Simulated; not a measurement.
# Step by step: formation energy of HfO2 (Pnma) from the elements

This concerns the formation energy of HfO2 (Pnma) from the elements. Reaction: Hf (hcp) + O2 (gas) → HfO2 (Pnma). Negative: the products are lower in energy. The value is per atom of the solid.

HfO2 (Pnma), 12 atoms in the cell; this is a cell whose start was taken from, or built on, an entry of a structure database, and that this text hasn't matched to a measured one. Conventional cell: a = 5.576 Å, b = 3.349 Å, c = 6.533 Å, α = β = γ = 90.00°.

Setting: static, neutral cells (PAW) whose structures rest at the PBE level. The program runs with its default PAW set. Other levels take these structures. The lattices are those relaxed with PBE, so at other levels the solids can be strained, which adds to the spread. A dispersion term (D3(BJ), or D4 for r2SCAN) was computed beside these levels and is taken off wherever the name lacks it. Spin-orbit coupling is left out.

Total energies of the cells in eV, at zero smearing width. They compare only within one column; the weights balance every element.

| cell | atoms | weight | r2SCAN | LDA |
|---|---|---|---|---|
| HfO2 (Pnma) | 12 | +1 | -67504.28443 | -66371.47194 |
| Hf (hcp) | 2 | −2 | -31466.12119 | -30953.61851 |
| O2 (gas) | 2 | −4 | -1131.96020 | -1104.69203 |

r2SCAN: (-67504.28443) − 2 × (-31466.12119) − 4 × (-1131.96020) = -44.201 eV; dividing by 12 atoms gives -3.68 eV/atom.

LDA: (-66371.47194) − 2 × (-30953.61851) − 4 × (-1104.69203) = -45.467 eV; dividing by 12 atoms gives -3.79 eV/atom.

What follows from the r2SCAN value: A formula unit of HfO2 has 3 atoms, so it forms with -3.6834 × 3 = -11.050 eV, or -1066.2 kJ/mol at 96.485 kJ/mol per eV.
